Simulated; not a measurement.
Strongest site found for several adsorbates on fcc Ir (111).

All values below come from PBE (plane waves to 420 eV, PAW).

Counted are starts at which the adsorbate stayed whole and on top. Thin slabs; no dispersion, zero-point or thermal terms; negative values mean binding.

```
adsorbate, area an adsorbate            reference  bonded to  E_ads (eV)  shortest bond to the host (Å)
----------------------------  -------------------  ---------  ----------  -----------------------------
S, 26 Å²                                  ⅛ S8(g)       3 Ir       -2.11                           2.31
C, 13 Å²                      an atom of graphite       3 Ir        1.24                           1.90
H, 13 Å²                                  ½ H2(g)         Ir       -0.39                            ___
Cl, 26 Å²                                ½ Cl2(g)       3 Ir       -1.39                            ___
O, 13 Å²                                  ½ O2(g)       3 Ir         ___                           2.02
F, 6 Å²                                   ½ F2(g)         Ir       -2.21                           1.89
O, 6 Å²                                   ½ O2(g)       3 Ir       -0.90                           2.02
F, 13 Å²                                  ½ F2(g)         Ir       -2.19                           1.93
O, 26 Å²                                  ½ O2(g)       3 Ir         ___                           2.05
```

**Question.** Fill in the missing entries.

**Answer.** 
- H, 13 Å², shortest bond to the host (Å): 1.60
- Cl, 26 Å², shortest bond to the host (Å): 2.52
- O, 13 Å², E_ads (eV): -1.50
- O, 26 Å², E_ads (eV): -1.65
